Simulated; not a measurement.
Structure of amorphous Cu24Ta24 (periodic cell):

```
CELL_PARAMETERS angstrom
      9.77246    -0.37235     0.29143
     -0.37235     8.99867     0.54235
      0.29143     0.54235     8.46592
ATOMIC_POSITIONS crystal
  Cu 0.53989 0.35563 0.16360
  Cu 0.07265 0.24124 0.79935
  Cu 0.64835 0.60580 0.94985
  Cu 0.38720 0.16579 0.06044
  Cu 0.52596 0.39053 0.87052
  Cu 0.71884 0.86690 0.07964
  Cu 0.99735 0.52737 0.24460
  Cu 0.07597 0.99299 0.37882
  Cu 0.45244 0.62297 0.13752
  Cu 0.11705 0.13092 0.08759
  Cu 0.05149 0.39195 0.52280
  Cu 0.57069 0.03977 0.19801
  Cu 0.15569 0.14575 0.56506
  Cu 0.00435 0.90086 0.66473
  Cu 0.02876 0.38448 0.01771
  Cu 0.47501 0.48020 0.39104
  Cu 0.27644 0.37761 0.91475
  Cu 0.97286 0.23989 0.31513
  Cu 0.81932 0.41498 0.45413
  Cu 0.84678 0.12035 0.12541
  Cu 0.29844 0.38444 0.59695
  Cu 0.92439 0.00794 0.90492
  Cu 0.78576 0.38619 0.09714
  Cu 0.69907 0.20436 0.34874
  Ta 0.67255 0.62475 0.58797
  Ta 0.21021 0.63647 0.04001
  Ta 0.39977 0.15573 0.40684
  Ta 0.74294 0.85099 0.76890
  Ta 0.92629 0.66503 0.93904
  Ta 0.99552 0.83076 0.17223
  Ta 0.73259 0.61977 0.25500
  Ta 0.83393 0.41567 0.77759
  Ta 0.56758 0.99009 0.59450
  Ta 0.95184 0.67949 0.50074
  Ta 0.24079 0.35790 0.24457
  Ta 0.27271 0.86933 0.57446
  Ta 0.12836 0.56442 0.73367
  Ta 0.50474 0.78039 0.37758
  Ta 0.85208 0.14441 0.61537
  Ta 0.36682 0.14014 0.75888
  Ta 0.65798 0.13256 0.88877
  Ta 0.17181 0.91850 0.89552
  Ta 0.46908 0.87291 0.92659
  Ta 0.41039 0.63967 0.72782
  Ta 0.29341 0.90665 0.20290
  Ta 0.23247 0.62989 0.38993
  Ta 0.78748 0.91883 0.39077
  Ta 0.59029 0.31075 0.60246
```

Computed with PBE, scalar-relativistic without spin-orbit coupling (plane waves to 420 eV, PAW). Neutral PBE cell, which sets pressure and energy: sampling: a 2×2×2 Γ-centred mesh; Fermi-Dirac width 0.1 eV; no spin polarisation.

Preparation: random packing, a CHGNet melt and quench, and a DFT relaxation. The hot cell started wider than the set density and was brought back towards it in steps. It is the lowest in DFT energy of 3 quenches. It is a model cell: composition and starting density were chosen by hand, and all elements were melted together. No dispersion term was used. Its density started from a set value of 13.27 and ended at 13.18 g/cm³. Cooling (nominally 230 K/ps over its main leg) ran many orders faster than in experiment, which tends to leave more defects and strain. Values belong to this one cell and scatter from quench to quench. Volume and shape were free in the relaxation.

### Question
Is there a gap between the highest filled and lowest empty levels?

### Answer

No. On a 2×2×2 Γ-centred mesh (PBE) the filled and empty bands overlap, so the cell is a metal.

The pressure on that mesh is 0.07 GPa, a residue of the change of mesh: the relaxation ran on one k-point at (1/4, 1/4, 1/4), and the largest force and stress components on the 2×2×2 mesh are 0.37 eV/Å and 0.4 GPa.
